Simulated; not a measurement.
LaFePO, pressure series

The reference is LaFePO (space group P4/nmm, No. 129; a = 3.883 Å, c = 8.375 Å; non-magnetic; a cell from a computed database, its experimental status unchecked).

Cell and atoms are relaxed at each pressure.

All numbers come from Kohn–Sham DFT with the PBEsol functional, run with PAW and 420 eV plane waves, no SOC.

| P (GPa) | V (Å³/atom) |
|---|---|
| -2.00 | 16.080 |
| -1.00 | 15.926 |
| 0.29 | 15.740 |
| 0.69 | 15.684 |
| 1.48 | 15.578 |
| 3.00 | 15.384 |
| 5.00 | 15.147 |
| 7.50 | 14.876 |
| 10.00 | 14.628 |

Question: Fit a third-order Birch–Murnaghan equation of state.

Answer: Least squares on P(V) = (3B₀/2)[(V₀/V)^(7/3) − (V₀/V)^(5/3)]·[1 + (3/4)(B₀′ − 4)((V₀/V)^(2/3) − 1)] gives V₀ = 15.78 Å³/atom, B₀ = 111 GPa and B₀′ = 4.5.

Load acts through the strain it causes; cell and atoms are relaxed under it. No phonon test of stability was made. Competing high-pressure phases were not computed. Seeded moments were not kept for the base. No Hubbard U is applied and the magnetic state is the run's own (LaFePO not spin-polarised; LaFePO non-magnetic); small cells can't hold the antiferromagnetic order that many such compounds have, so gaps and moments can be off. All final runs are without spin polarisation.
